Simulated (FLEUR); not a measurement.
Worked example: self-consistent single point of ZnCu2GeS4 (I-4, 8 atoms in the cell) in FLEUR.

Method: PBE, all-electron FLAPW (FLEUR), scalar-relativistic valence.

The change in words: lattice scaled by 0.98. Reference geometry:
```
CELL_PARAMETERS angstrom
     -2.70115     2.70115     5.41077
      2.70115    -2.70115     5.41077
      2.70115     2.70115    -5.41077
ATOMIC_POSITIONS crystal
  Cu 0.00000 0.00000 0.00000
  Cu 0.75000 0.25000 0.50000
  Zn 0.25000 0.75000 0.50000
  Ge 0.50000 0.50000 0.00000
  S  0.62900 0.62800 0.51300
  S  0.11500 0.11600 0.48700
  S  0.37200 0.88500 0.00100
  S  0.88400 0.37100 0.99900
```

Reference input (self-consistent single point, DFT, PBE, all-electron FLAPW (FLEUR), scalar-relativistic valence): Kmax = 4.1 1/bohr; GmaxXC = 12.3 1/bohr; xcFunctional = pbe; jspins = 1; l_soc = F; mode = hist; fermiSmearingEnergy = 0.00367493 Htr; mesh (inpgen div1-3) = 4 4 4; inpgen gamma flag = true; Gmax = 12.3 1/bohr; numbands = 0; maxIterBroyd = 40. This run's input differs from it in these lines:

```diff
@@ -3,6 +3,6 @@
 &input film=f /
--0.4078223130 0.4078223130 0.8169222252
-0.4078223130 -0.4078223130 0.8169222252
-0.4078223130 0.4078223130 -0.8169222252
-12.5163364486
+-0.4078223007 0.4078223007 0.8169222375
+0.4078223007 -0.4078223007 0.8169222375
+0.4078223007 0.4078223007 -0.8169222375
+12.2660104604
 1.0 1.0 1.0
@@ -49,5 +49,5 @@
          <bravaisMatrix>
-            <row-1>   -5.1044412807542576     5.1044412807542576    10.2248734229421778</row-1>
-            <row-2>    5.1044412807542576    -5.1044412807542576    10.2248734229421778</row-2>
-            <row-3>    5.1044412807542576     5.1044412807542576   -10.2248734229421778</row-3>
+            <row-1>   -5.0023526063705939     5.0023526063705939    10.0203767105083745</row-1>
+            <row-2>    5.0023526063705939    -5.0023526063705939    10.0203767105083745</row-2>
+            <row-3>    5.0023526063705939     5.0023526063705939   -10.0203767105083745</row-3>
          </bravaisMatrix>
```

Output (repeated stretches shortened):

```
 Iteration:     1   Distance:      20.35335782 me/bohr^3
 Iteration:     2   Distance:      12.02988671 me/bohr^3
 Iteration:     3   Distance:       8.03984574 me/bohr^3
 Iteration:     4   Distance:       7.37015576 me/bohr^3
 Iteration:     5   Distance:       3.84705675 me/bohr^3
   [... 14 lines left out ...]
 Iteration:    20   Distance:       0.00007204 me/bohr^3
 Iteration:    21   Distance:       0.00001366 me/bohr^3
 Iteration:    22   Distance:       0.00001123 me/bohr^3
 Iteration:    23   Distance:       0.00000616 me/bohr^3
 Reset of history
 Run finished successfully
 Stop message:
   Structural relaxation: new displacements generated

[file out, last iteration]
             iter=     24
[...]
          total density-effective poten   -1.3969763074E+04
          total charge density-energy d   -3.8939840060E+02
 Updated energy parameters for spin:           1
[...]
 fermi energy and band-weighting factors:

[...]
FERMIE:
          first approx. to ef    (T=0)  :   0.215197 htr   (energy of the highest occ. eigenvalue)
          number of occ. states  (T=0)  :        504
          first approx. to seigv (T=0)  :  -5.989992 htr
          sum of weights of occ. states :  36.000000
          sum of semicore charge        :   0.000000 e
FERHIS:  Fermi-Energy by histogram:
          bandgap                     :   0.008252 htr
   [... lines left out ...]
          charge neutrality (T=0)     :   0.000000    (zero if the highest occ. eigenvalue is "entirely" occupied)
     EF_NEWTON:  Adjust Fermi-Energy by Newton-Method.
 Direct bandgap for spin            1 :    8.2517707414307417E-003  Htr
 ---->    free energy=                     -8802.2080865585 htr
   [... lines left out ...]
 TOTAL FORCE FOR ATOM TYPE=  3  X=  0.000   Y=  5.002   Z= -5.010
                       FX_TOT= 0.000000 FY_TOT= 0.000000 FZ_TOT= 0.000000
 TOTAL FORCE FOR ATOM TYPE=  4  X=  0.000   Y=  0.000   Z= 10.020
                       FX_TOT= 0.000000 FY_TOT= 0.000000 FZ_TOT= 0.000000
 TOTAL FORCE FOR ATOM TYPE=  5  X= -2.441   Y= -2.431   Z= -2.565
                       FX_TOT=-0.011741 FY_TOT=-0.001510 FZ_TOT= 0.010443
```

The run converged in 23 iterations. FLEUR gives forces in its relaxation mode, with a further iteration, so its stop message speaks of a relaxation. Against the reference run the free energy goes up by 3.6 meV/atom.

The starting cell was generated: these elements placed on a structure prototype, without a prior relaxation; it need not be a known phase or ordering of this composition. Its lattice was rescaled by a random factor within 2.5 % of one. For this run, on top of that: lattice scaled by 0.98. Spin polarisation is off. Values depend on the basis (sphere radii, cutoffs, local orbitals), which need not be converged.

Cost on one core of a shared machine: roughly 7 min.
